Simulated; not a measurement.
GaN (wurtzite), prismatic {10-10} plane, cut in the gap of 0.93 Å between GaN and GaN layers, slip along 1/3<11-20>. One fault in a tilted cell, atoms relaxed along the normal alone, height held. The relaxation kept the symmetry of its start, so a lower minimum of less symmetry isn't excluded. Γ-centred 8×5×2 mesh, Fermi-Dirac smearing of 0.05 eV. On the geometry relaxed with PBE (plane waves, PAW), PBE's highest fault energy of the shifts 1/6, 1/3, 1/2 and 2/3 is 3.19 J/m². Scalar-relativistic, no spin-orbit coupling.

### Question
What does r2SCAN give on the same geometry, and which way does PBE differ? What does the single point cost against one with a GGA (PBEsol)?

### Answer
3.08 J/m²: PBE lies above it by 4 %. The others differ from it by -12 % (LDA), -3 % (PBEsol). A single point costs under twice PBEsol's. r2SCAN is a yardstick, not the exact value, and runs at PBE's lattice, where the bulk stands at -11.0 GPa in LDA, -5.9 GPa in PBEsol, -6.1 GPa in r2SCAN.
